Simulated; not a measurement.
The reference is AlP in the zinc blende structure (space group F-43m, No. 216).

```yaml
crystal:
  lattice:
    - [0.00000, 2.73931, 2.73931]
    - [2.73931, 0.00000, 2.73931]
    - [2.73931, 2.73931, 0.00000]
  atoms:
    - { symbol: P, position: [0.25000, 0.25000, 0.25000] }
    - { symbol: Al, position: [0.00000, 0.00000, 0.00000] }
```

Cartesian axes are those of the cell as printed.

All numbers come from plane-wave PAW DFT at the r2SCAN level (unnamed code 500 eV), without spin-orbit coupling.

For the base:

| Property | Value |
|---|---|
| Valley order | X along ⟨100⟩ 1.93 eV; L along ⟨111⟩ 3.28 eV; Γ 3.91 eV |
| Smallest direct gap | 3.91 eV |

One thing is altered: uniaxial strain ε_yy = +5.44 %, all other strain components held at zero, atoms relaxed at fixed cell.

Question: What happens to the valley order, stress and smallest direct gap?

Answer: The valley order (the lowest conduction-band minima on the path, energy above the VBM, named in the base's zone) becomes X along [001] 1.83 eV; X along [010] 2.12 eV; L along [1-1-1] 2.89 eV; Γ 3.30 eV (base: X along ⟨100⟩ 1.93 eV; L along ⟨111⟩ 3.28 eV; Γ 3.91 eV); the stress (xx, yy, zz, yz, xz, xy; compression positive) comes out as (-2.98, -7.17, -2.98, 0.00, 0.00, 0.00) GPa; the smallest direct gap decreases by 0.604 eV to 3.30 eV.

Stability against distortions was not tested.
